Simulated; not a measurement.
Defect: In-vacancy pair (In on one host Ga site, one Ga site vacant) in wurtzite GaN, charge state -3. The step: direct exchange of In with the vacancy (In-vacancy distance between ideal sites 3.21 Å throughout); the atom moves 2.93 Å along (-0.30, 0.31, 0.45) of the unit cell; the moving atom starts with neighbours N at 2.05, N at 2.12, 2 N at 2.17 Å and ends with N at 2.03, 2 N at 2.12, N at 2.21 Å. DFT values are from the program (plane-wave PAW, 420 eV unless said) in a cell of 72 host sites, spin-restricted, static, with no finite-size correction. The charge state is imposed; whether it is stable for some Fermi level was not computed. Forms of the defect that were not tried may lie lower. The start lies 0.13 eV above the lowest site run (PBE). For the PBE band: the saddle point's order was not checked, and it lies on a symmetry element of the cell, where a band can be held.

```csv
Level,Forward barrier (eV),Cost of the band or of the saddle's single point
"CHGNet universal potential (has no charge state), its own band",0.97,-
"PBE, one k-point at (0.125, 0.250, 0.250), band relaxed",1.32,very roughly 20 core-minutes
"PBE, a 2×2×2 k-point mesh shifted by half a step along c, same geometries",1.27,about 5 core-minutes (a rough figure)
"r2SCAN at 500 eV, one k-point at (0.125, 0.250, 0.250), same geometries",?,around 2.6 core-minutes (rough)
```

Complete the blanks.


- r2SCAN at 500 eV, one k-point at (0.125, 0.250, 0.250), same geometries, Forward barrier (eV): 1.44

The program is a first-principles code.
